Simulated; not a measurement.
## By hand: energy of one form of C over another

Consider the energy of one form of C over another. The value is E(A) − E(B), in meV per atom.

A: C (fcc, Fm-3m), 1 atom in the cell; this is a structure built by hand that this text hasn't matched to a measured one.
```
CELL_PARAMETERS angstrom
      0.00000     1.61775     1.61775
      1.61775     0.00000     1.61775
      1.61775     1.61775     0.00000
ATOMIC_POSITIONS crystal
  C  0.00000 0.00000 0.00000
```

B: C (graphite, P6₃/mmc), 4 atoms in the cell. Conventional cell: a = b = 2.465 Å, c = 6.741 Å, α = β = 90.00°, γ = 120.00°.

Method: PAW, neutral cells at 0 K with nuclei at rest, on structures from PBE+D3(BJ). The program runs with its PAW set soft_1. Other levels take these structures, unless marked own geometry. The lattices are those relaxed with PBE+D3(BJ), so at other levels the solids can be strained, which adds to the spread. A dispersion term (D3(BJ), or D4 for r2SCAN) was computed beside these levels and is taken off wherever the name lacks it. Space groups of crystals are read within 0.01 Å. No phonons were computed, so the higher form may be unstable once its symmetry is let go.

Total energies of the cells in eV, at zero smearing width. They compare only within one column; the weights balance every element.

| cell | atoms | weight | PBE | r2SCAN+D4 (own geometry) |
|---|---|---|---|---|
| A: C (fcc) | 1 | +4 | -246.30284 | -246.93466 |
| B: C (graphite) | 4 | −1 | -1003.71747 | -1006.96563 |

PBE: 4 × (-246.30284) − (-1003.71747) = 18.506 eV; dividing by 4 atoms gives 4627 meV/atom.

r2SCAN+D4 (own geometry): 4 × (-246.93466) − (-1006.96563) = 19.227 eV; dividing by 4 atoms gives 4807 meV/atom.

What follows from the PBE value: Against the thermal energy at 300 K, k_BT = 25.9 meV, the difference of 4626.5 meV per atom is 180 k_BT. To turn the order at 1000 K, where k_BT = 86.2 meV, the higher one would need 54 k_B per atom more entropy.
